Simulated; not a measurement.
Start of a relaxation of rock-salt TiN (1 1 0) on tetragonal HfO2 (1 0 0), 1 O on N sites at each interface (film strained to the substrate, started from cuts of the bulks and a machine-learned relaxation; slabs Hf16O32 and O2N16Ti18, which can lie off the formulas), prepared with a machine-learned potential:

```
CELL_PARAMETERS angstrom
      5.26406     0.00000     0.08688
      0.00000     7.20873    -0.02333
      0.42993     3.21754    24.93821
ATOMIC_POSITIONS crystal
  Hf 0.57927 0.24894 0.04619
  Hf 0.64183 0.72791 0.05551
  Hf 0.08072 0.98136 0.10788
  Hf 0.07774 0.44842 0.10886
  O  0.76888 0.00221 0.05576
  O  0.85757 0.47905 0.03562
  O  0.26145 0.09193 0.03313
  O  0.38537 0.50321 0.06053
  O  0.83245 0.22583 0.12535
  O  0.93013 0.70900 0.10581
  O  0.33246 0.19830 0.12314
  O  0.40731 0.79477 0.11530
  Hf 0.52186 0.24440 0.19137
  Hf 0.45914 0.71804 0.19673
  Hf 0.93598 0.95390 0.26073
  Hf 0.99074 0.44448 0.25736
  O  0.62478 0.96152 0.20701
  O  0.71287 0.49593 0.19118
  O  0.11757 0.88811 0.19175
  O  0.22074 0.47220 0.18277
  O  0.73887 0.21472 0.26322
  O  0.79612 0.67451 0.27778
  O  0.23798 0.18406 0.25251
  O  0.31018 0.60634 0.26997
  Hf 0.41733 0.16474 0.32844
  Hf 0.48407 0.67748 0.33822
  Hf 0.96733 0.88768 0.40030
  Hf 0.88847 0.37913 0.40676
  O  0.67986 0.93740 0.33455
  O  0.57922 0.39007 0.35486
  O  0.17746 0.89186 0.32554
  O  0.07382 0.32989 0.33704
  O  0.76112 0.09890 0.42840
  O  0.73510 0.65027 0.40396
  O  0.29722 0.05558 0.40280
  O  0.21336 0.61617 0.40520
  Hf 0.41034 0.05896 0.48087
  Hf 0.35055 0.57599 0.48051
  Hf 0.87982 0.81122 0.55303
  Hf 0.88765 0.28929 0.54147
  O  0.58084 0.76927 0.50365
  O  0.63716 0.37722 0.48090
  O  0.11354 0.85553 0.48005
  O  0.14704 0.29596 0.47441
  O  0.66354 0.05851 0.54211
  O  0.66640 0.42258 0.59316
  O  0.12730 0.03993 0.56526
  O  0.08103 0.55177 0.53935
  O  0.48098 0.09367 0.65513
  N  0.15003 0.42584 0.65420
  N  0.82411 0.77082 0.63945
  N  0.97265 0.06880 0.70712
  N  0.63578 0.41204 0.70909
  N  0.30630 0.74383 0.70359
  N  0.79526 0.71471 0.76833
  N  0.46225 0.04508 0.76907
  N  0.12350 0.38415 0.76919
  N  0.28478 0.68621 0.82964
  N  0.94752 0.02431 0.82952
  N  0.61409 0.35547 0.83024
  N  0.10284 0.32714 0.89497
  N  0.77355 0.65670 0.89067
  N  0.43284 0.00240 0.89118
  O  0.59648 0.29619 0.96333
  N  0.26307 0.63904 0.94676
  N  0.92463 0.96621 0.94645
  Ti 0.64351 0.89891 0.70700
  Ti 0.29910 0.24061 0.71128
  Ti 0.97410 0.58067 0.70645
  Ti 0.81307 0.27480 0.65643
  Ti 0.47857 0.57964 0.65014
  Ti 0.14853 0.94195 0.65065
  Ti 0.94958 0.51989 0.82941
  Ti 0.61735 0.85566 0.82755
  Ti 0.28012 0.19158 0.82994
  Ti 0.13009 0.87987 0.76865
  Ti 0.79128 0.21382 0.77061
  Ti 0.45811 0.55057 0.76949
  Ti 0.22828 0.11912 0.95038
  Ti 0.95190 0.48880 0.94821
  Ti 0.59200 0.80880 0.93996
  Ti 0.43470 0.49505 0.88986
  Ti 0.10434 0.82975 0.88817
  Ti 0.77312 0.16408 0.88999
```

Computed with PBE (plane waves to 420 eV, PAW). Scalar-relativistic, without spin–orbit coupling; the runs are not spin-polarised. Its k-point mesh 5×4×1, Fermi–Dirac width 0.05 eV.

Held fixed: cell quantities a, b, gamma; free forces relaxed under 0.04 eV/Å.

### Question
What does it relax into, and how much energy is released?

### Answer
The energy falls by 1.411 eV, and the end has space group P1.

```
CELL_PARAMETERS angstrom
      5.26134     0.00074     0.19029
      0.00150     7.20832    -0.08035
      0.92459     3.01932    24.66312
ATOMIC_POSITIONS crystal
  Hf 0.64877 0.19559 0.03020
  Hf 0.68599 0.72741 0.05336
  Hf 0.14835 0.92722 0.11110
  Hf 0.15905 0.39822 0.09932
  O  0.85910 0.97535 0.06189
  O  0.00400 0.34008 0.01888
  O  0.39706 0.96506 0.02292
  O  0.51920 0.45311 0.06019
  O  0.93120 0.18044 0.13549
  O  0.00724 0.65350 0.08924
  O  0.41248 0.14461 0.11075
  O  0.46267 0.74903 0.11929
  Hf 0.57778 0.20618 0.18395
  Hf 0.51213 0.66973 0.20035
  Hf 0.95435 0.92260 0.26038
  Hf 0.01987 0.40356 0.25126
  O  0.65302 0.92486 0.20597
  O  0.76469 0.45912 0.18754
  O  0.14521 0.82979 0.19257
  O  0.27895 0.42641 0.17674
  O  0.75426 0.18237 0.26110
  O  0.80208 0.63677 0.27328
  O  0.25967 0.14435 0.24897
  O  0.32136 0.56142 0.27077
  Hf 0.42377 0.12926 0.32734
  Hf 0.49179 0.64056 0.33885
  Hf 0.97031 0.85389 0.40276
  Hf 0.89044 0.34329 0.40669
  O  0.68771 0.90082 0.33320
  O  0.58222 0.35439 0.35481
  O  0.18717 0.85634 0.32492
  O  0.07871 0.28882 0.33528
  O  0.76114 0.06885 0.42748
  O  0.72600 0.61511 0.40522
  O  0.29927 0.02098 0.40416
  O  0.20628 0.58086 0.40432
  Hf 0.40633 0.02673 0.48605
  Hf 0.35480 0.54571 0.47922
  Hf 0.85875 0.76009 0.55636
  Hf 0.88534 0.26135 0.54358
  O  0.57547 0.74874 0.50207
  O  0.62591 0.34130 0.48483
  O  0.10091 0.81950 0.48183
  O  0.13793 0.26613 0.47403
  O  0.67425 0.02555 0.54413
  O  0.67178 0.49159 0.59207
  O  0.15013 0.01670 0.56464
  O  0.10003 0.51734 0.54182
  O  0.45888 0.14230 0.65564
  N  0.13607 0.47423 0.65456
  N  0.80361 0.81181 0.64455
  N  0.94542 0.11949 0.70860
  N  0.60889 0.45660 0.71145
  N  0.27778 0.79444 0.70606
  N  0.75662 0.76706 0.77070
  N  0.42494 0.09666 0.77135
  N  0.09115 0.43281 0.77241
  N  0.23699 0.74201 0.83219
  N  0.90304 0.07613 0.83146
  N  0.56856 0.40997 0.83233
  N  0.04878 0.38611 0.89455
  N  0.71534 0.71714 0.89462
  N  0.37791 0.05490 0.89360
  O  0.53276 0.34510 0.95614
  N  0.19822 0.69625 0.95162
  N  0.85009 0.04131 0.95381
  Ti 0.61349 0.95018 0.70680
  Ti 0.27547 0.28542 0.71089
  Ti 0.95219 0.62799 0.70937
  Ti 0.81627 0.32852 0.65661
  Ti 0.46225 0.62098 0.65430
  Ti 0.11645 0.98805 0.64459
  Ti 0.90087 0.57735 0.83348
  Ti 0.56957 0.90819 0.83239
  Ti 0.23517 0.24240 0.83451
  Ti 0.09403 0.93313 0.76841
  Ti 0.75419 0.26651 0.77026
  Ti 0.42438 0.59933 0.77049
  Ti 0.16752 0.18809 0.95199
  Ti 0.89933 0.54239 0.95063
  Ti 0.51524 0.86586 0.94786
  Ti 0.38224 0.55664 0.89294
  Ti 0.04357 0.88755 0.89437
  Ti 0.71781 0.21715 0.89170
```
